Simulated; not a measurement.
Take a 16-atom supercell of LiI in the rock salt structure (space group Fm-3m, No. 225; a = 6.019 Å) at its relaxed geometry as the base.

All numbers come from PBE, PAW, 420 eV (no spin-orbit coupling).

For the base:

The pressure comes out as 0.0 GPa.

One thing is altered: one I atom is replaced by F, atoms relaxed at fixed cell, starting from a slightly rattled geometry.

Tabulated Pauling electronegativity and covalent radius: I 2.66, 1.39 Å; F 3.98, 0.57 Å.

Question: What does the calculation give for the largest displacement of a host atom from its site in the perfect cell after the change?

Answer: The largest displacement of a host atom from its site in the perfect cell is 0.81 Å.

Question: What does the calculation give for the shift of the substituted atom off its lattice site after the change?

Answer: The shift of the substituted atom off its lattice site comes out as 1.14 Å.

Question: What does the calculation give for the pressure after the change?

Answer: The pressure goes from zero to 0.4 GPa.

Other magnetic orders, which the real material may have, were not ruled out. The cell is small, so the values are those of an ordered compound at a high defect concentration; dilute-limit values will differ. Starting moments died away, wholly or in part, for F on a I site; another magnetic solution may exist. The defect cell is spin-polarised and ends with 0.0 μB.
